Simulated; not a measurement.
## Effective masses and thermopower of KScS2O8 (C2/m)

Here is the system:

```yaml
crystal:
  lattice:
    - [4.27613, -2.64392, 0.05694]
    - [4.27613, 2.64392, 0.05694]
    - [-0.55587, 0.00000, 7.92568]
  atoms:
    - { symbol: K, position: [0.00000, 0.00000, 0.50000] }
    - { symbol: Sc, position: [0.00000, 0.00000, 0.00000] }
    - { symbol: S, position: [0.36204, 0.36204, 0.21266] }
    - { symbol: S, position: [0.63796, 0.63796, 0.78734] }
    - { symbol: O, position: [0.30937, 0.30937, 0.38333] }
    - { symbol: O, position: [0.69063, 0.69063, 0.61667] }
    - { symbol: O, position: [0.23186, 0.68960, 0.18473] }
    - { symbol: O, position: [0.76814, 0.31040, 0.81527] }
    - { symbol: O, position: [0.31040, 0.76814, 0.81527] }
    - { symbol: O, position: [0.68960, 0.23186, 0.18473] }
    - { symbol: O, position: [0.23067, 0.23067, 0.08149] }
    - { symbol: O, position: [0.76933, 0.76933, 0.91851] }
```

Method: PBEsol, rigid bands (plane waves, PAW, scalar-relativistic). Geometry: cell and atoms relaxed with PBEsol.

The band gap comes out as 4.45 eV and the hole conductivity mass (300 K, dilute) is 10.7 (x), 1.89 (y), 4.8 (z) mₑ. The effective density of states N_v (300 K) is 5.0e20 cm⁻³ and the density-of-states mass, holes is 7.3 mₑ. The Seebeck coefficient, p-type 1e19 cm⁻³, 300 K comes out as 528 μV/K.

Rigid bands; masses and Seebeck coefficients take one relaxation time τ for all states and one kind of carrier; polarons and phonon drag are left out. Spin-orbit coupling is left out; where it splits the top of the valence band, N_v and the p-type Seebeck coefficient come out somewhat high without it.

Computed structure with no diffraction record at hand here (it may be known, metastable or hypothetical): KScS2O8 (C2/m).
